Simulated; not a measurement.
Step 1 of the relaxation of C interstitial in 6H silicon carbide, charge 0: positions (Å) and forces (eV/Å). Method: PBE, PAW (plane waves to 420 eV). 2×2×1 shifted k-points, no spin polarisation. The relaxation began from the geometry relaxed at this charge on fewer k-points. Other starts of this defect can end lower.

```
145
Lattice="9.2849 0.0000 0.0000 0.0000 10.7213 0.0000 0.0000 0.0000 15.1865" Properties=species:S:1:pos:R:3:forces:R:3 pbc="T T T"
Si    -0.0247     0.0132     7.5909    0.0022   -0.0443    0.0119
Si    -0.0024    -0.0020    15.2663    0.0668    0.0694    0.1149
Si    -0.0564     1.8792     2.5790   -0.0050   -0.0918    0.0234
Si    -0.0072     1.7846    12.6749   -0.0035    0.0509    0.0439
Si    -0.0207     3.6099     5.0841    0.0055   -0.0600    0.0341
Si    -0.0097     3.5876    10.1369    0.0012    0.0446    0.0319
Si     1.5308     0.9728     5.0767   -0.0375   -0.0995    0.0360
Si     1.5335     0.9036    10.1339    0.0002    0.0442    0.0335
Si     1.5295     2.7044     7.6056   -0.0008   -0.0375    0.0259
Si     1.5403     2.6714    15.2043   -0.0008    0.0213    0.0385
Si     1.5475     4.4639     2.5393   -0.0295   -0.0582    0.0101
Si     1.5446     4.4685    12.6601   -0.0017    0.0482    0.0347
C     -0.1585     0.1339     2.0365    0.0698    0.1729   -0.2027
C     -0.0129     0.0177     9.5027   -0.0023   -0.0678   -0.0290
C     -0.0332     1.8288     4.4699   -0.0244    0.0664   -0.0438
C     -0.0053     1.7767    14.5830   -0.0212   -0.0326   -0.0391
C     -0.0171     3.5994     6.9782    0.0048    0.0383   -0.0245
C     -0.0029     3.5761    12.0383   -0.0011   -0.0518   -0.0485
C      1.5243     0.9185     6.9667    0.0055    0.0358   -0.0113
C      1.5402     0.8957    12.0422   -0.0003   -0.0530   -0.0453
C      1.5337     2.6703     1.9242   -0.0044    0.1159   -0.0412
C      1.5367     2.6968     9.5109    0.0014   -0.0673   -0.0310
C      1.5352     4.4793     4.4383    0.0029    0.0523   -0.0188
C      1.5496     4.4589    14.5602   -0.0029   -0.0362   -0.0245
Si    -0.0162     5.3855     7.6013   -0.0015   -0.0341    0.0339
Si     0.0025     5.3521    15.1996   -0.0024    0.0403    0.0285
Si     0.0236     7.1885     2.5388   -0.0456   -0.0324    0.0264
Si    -0.0023     7.1469    12.6532    0.0001    0.0513    0.0374
Si    -0.0833     8.9658     4.9847    0.0055    0.0634    0.0049
Si    -0.0130     8.9497    10.1295   -0.0040    0.0436    0.0258
Si     1.5318     6.2662     5.0628   -0.0100   -0.0538    0.0560
Si     1.5368     6.2696    10.1241    0.0042    0.0476    0.0317
Si     1.5047     8.0669     7.5751   -0.0328   -0.0371    0.0394
Si     1.5825     7.9791    15.1432   -0.0008    0.0621   -0.0043
Si     2.0099     9.4606     2.4469   -0.1962    0.0768   -0.1033
Si     1.5366     9.8273    12.6762    0.0024    0.0422    0.0504
C      0.0034     5.3673     1.9154   -0.0163    0.0372   -0.0173
C     -0.0102     5.3790     9.5053    0.0001   -0.0713   -0.0305
C     -0.0025     7.1623     4.4294   -0.0049    0.0539   -0.0405
C      0.0036     7.1386    14.5530   -0.0168   -0.0402   -0.0289
C     -0.0370     8.9571     6.9339   -0.0099   -0.0206    0.0271
C     -0.0046     8.9408    12.0353   -0.0038   -0.0578   -0.0426
C      1.5312     6.2715     6.9603   -0.0017    0.0428   -0.0260
C      1.5459     6.2591    12.0246   -0.0020   -0.0556   -0.0443
C      1.6839     7.7854     1.8245    0.0275    0.1032   -0.0163
C      1.5298     8.0607     9.4916    0.0129   -0.0667   -0.0338
C      1.4453     9.9381     4.3812   -0.0047    0.0422    0.2320
C      1.5493     9.8091    14.6068   -0.0214   -0.0578   -0.0611
Si     3.0691     0.0208     7.5855   -0.0078   -0.0308    0.0299
Si     3.1192    -0.0122    15.1641   -0.0147    0.0531    0.0322
Si     3.0775     1.7809     2.5435   -0.0066   -0.0515    0.0081
Si     3.0896     1.7896    12.6601    0.0023    0.0503    0.0374
Si     3.0856     3.5965     5.0637   -0.0062   -0.0553    0.0402
Si     3.0855     3.5871    10.1315   -0.0002    0.0475    0.0311
Si     4.6257     0.9082     5.0647   -0.0286    0.0110    0.0503
Si     4.6292     0.9072    10.1293   -0.0008    0.0415    0.0304
Si     4.6275     2.6988     7.5974   -0.0033   -0.0352    0.0257
Si     4.6470     2.6666    15.1937   -0.0018    0.0355    0.0191
Si     4.6683     4.4193     2.5386   -0.0052   -0.0057    0.0482
Si     4.6450     4.4667    12.6528   -0.0016    0.0482    0.0282
C      3.1725    -0.0078     1.8749    0.0029    0.1241   -0.0357
C      3.0803     0.0158     9.4970    0.0009   -0.0663   -0.0324
C      3.0830     1.8077     4.4339    0.0546    0.0674   -0.0224
C      3.0927     1.7816    14.5632   -0.0029   -0.0298   -0.0245
C      3.0788     3.5887     6.9635    0.0033    0.0385   -0.0184
C      3.0918     3.5802    12.0314    0.0019   -0.0561   -0.0413
C      4.6219     0.9080     6.9627    0.0008    0.0368   -0.0276
C      4.6354     0.9004    12.0300    0.0020   -0.0551   -0.0375
C      4.6400     2.6441     1.9114   -0.0062    0.0126   -0.0418
C      4.6318     2.6979     9.5031    0.0012   -0.0683   -0.0286
C      4.6366     4.4733     4.4384    0.0162    0.0794   -0.0483
C      4.6547     4.4533    14.5503    0.0073   -0.0337   -0.0127
Si     3.0769     5.3784     7.5948   -0.0020   -0.0386    0.0343
Si     3.1105     5.3304    15.1815    0.0022    0.0354    0.0208
Si     3.1868     7.0093     2.5199    0.0513   -0.0651    0.0464
Si     3.1049     7.1398    12.6368   -0.0048    0.0512    0.0208
Si     3.0638     8.9399     5.0023   -0.0710   -0.0162    0.0636
Si     3.0732     8.9493    10.1289   -0.0012    0.0394    0.0366
Si     4.6389     6.2617     5.0693    0.0265   -0.0978    0.0324
Si     4.6333     6.2663    10.1181   -0.0042    0.0440    0.0337
Si     4.6028     8.0591     7.5889   -0.0204   -0.0393    0.0483
Si     4.6582     8.0252    15.1736   -0.0128    0.0477    0.0136
Si     4.6946     9.8179     2.5337    0.0544   -0.0574    0.0341
Si     4.6427     9.8270    12.6483   -0.0068    0.0486    0.0220
C      3.1371     5.2630     1.8992    0.0487    0.0728   -0.0355
C      3.0831     5.3762     9.4998   -0.0007   -0.0713   -0.0350
C      3.0897     7.1328     4.4186   -0.0117    0.0946   -0.0594
C      3.1264     7.1182    14.5226    0.0149   -0.0369   -0.0070
C      3.0429     8.9592     6.9161    0.0252    0.0297   -0.0169
C      3.0848     8.9412    12.0334    0.0063   -0.0534   -0.0453
C      4.6244     6.2683     6.9642   -0.0038    0.0395   -0.0257
C      4.6478     6.2561    12.0129    0.0030   -0.0582   -0.0258
C      4.6656     8.0201     1.9006   -0.0586    0.0846   -0.0216
C      4.6163     8.0611     9.4977   -0.0053   -0.0694   -0.0285
C      4.6040     9.8405     4.4305    0.0016    0.0006   -0.1049
C      4.6547     9.8160    14.5405   -0.0044   -0.0402    0.0031
Si     6.1677     0.0177     7.6040    0.0086   -0.0323    0.0308
Si     6.1935    -0.0107    15.1999    0.0059    0.0554    0.0403
Si     6.1852     1.7720     2.5393    0.0154   -0.0288    0.0171
Si     6.1864     1.7881    12.6610   -0.0009    0.0483    0.0321
Si     6.1797     3.5911     5.0688   -0.0020   -0.0483    0.0410
Si     6.1813     3.5878    10.1304   -0.0030    0.0452    0.0285
Si     7.6950     0.9171     5.0869    0.0284   -0.1051    0.0411
Si     7.7272     0.9071    10.1343    0.0026    0.0431    0.0288
Si     7.7223     2.7018     7.6083   -0.0011   -0.0397    0.0257
Si     7.7312     2.6832    15.2006    0.0037    0.0377    0.0116
Si     7.7310     4.4962     2.5395    0.0384   -0.0382    0.0363
Si     7.7357     4.4696    12.6588    0.0020    0.0479    0.0332
C      6.1753    -0.0109     1.9092    0.0698    0.0164   -0.0416
C      6.1762     0.0196     9.5080   -0.0029   -0.0663   -0.0311
C      6.1681     1.8049     4.4378   -0.0218    0.0590   -0.0415
C      6.1914     1.7793    14.5611    0.0007   -0.0349   -0.0230
C      6.1756     3.5903     6.9674    0.0077    0.0350   -0.0208
C      6.1886     3.5782    12.0284    0.0017   -0.0555   -0.0362
C      7.7134     0.9163     6.9800   -0.0002    0.0446   -0.0188
C      7.7329     0.8989    12.0356    0.0000   -0.0548   -0.0403
C      7.6999     2.7256     1.9145   -0.0221    0.0416   -0.0366
C      7.7278     2.6993     9.5110    0.0011   -0.0676   -0.0295
C      7.7220     4.4922     4.4418    0.0196    0.0399   -0.0482
C      7.7408     4.4660    14.5553   -0.0017   -0.0393   -0.0165
Si     6.1775     5.3808     7.5961    0.0056   -0.0358    0.0249
Si     6.1957     5.3554    15.1893    0.0003    0.0342    0.0259
Si     6.2114     7.1479     2.5360    0.0180   -0.0891    0.0403
Si     6.1914     7.1481    12.6497    0.0025    0.0471    0.0268
Si     6.1261     8.9474     5.1000    0.0711   -0.0221    0.0516
Si     6.1758     8.9482    10.1248    0.0099    0.0377    0.0276
Si     7.7287     6.2791     5.0649   -0.0012   -0.0432    0.0521
Si     7.7283     6.2691    10.1272   -0.0026    0.0560    0.0277
Si     7.7133     8.0650     7.5931    0.0554   -0.0346    0.0414
Si     7.7429     8.0403    15.1954    0.0052    0.0291    0.0264
Si     7.7000     9.8168     2.6112    0.1177    0.0246    0.0277
Si     7.7371     9.8329    12.6696    0.0033    0.0472    0.0309
C      6.1874     5.3627     1.9104   -0.0406    0.0855   -0.0421
C      6.1821     5.3780     9.4986   -0.0047   -0.0710   -0.0296
C      6.1761     7.1640     4.4404   -0.0068    0.0581   -0.0411
C      6.2022     7.1414    14.5467    0.0182   -0.0359   -0.0210
C      6.1475     8.9441     6.9878   -0.0147    0.0552   -0.0658
C      6.1892     8.9404    12.0262    0.0027   -0.0512   -0.0250
C      7.7222     6.2757     6.9636   -0.0068    0.0297   -0.0239
C      7.7366     6.2586    12.0250   -0.0033   -0.0562   -0.0408
C      7.7463     8.0464     1.9045   -0.0169    0.0103   -0.0657
C      7.7239     8.0602     9.5020   -0.0189   -0.0744   -0.0210
C      7.6174     9.8569     4.4974   -0.1220    0.1157    0.1441
C      7.7490     9.8297    14.5752   -0.0033   -0.0405   -0.0251
C      0.4533    -0.8635     3.0311    0.0455   -0.3214   -0.1663
```

The cell's energy here lies 0.030 eV above the relaxed end, reached after 5 steps.
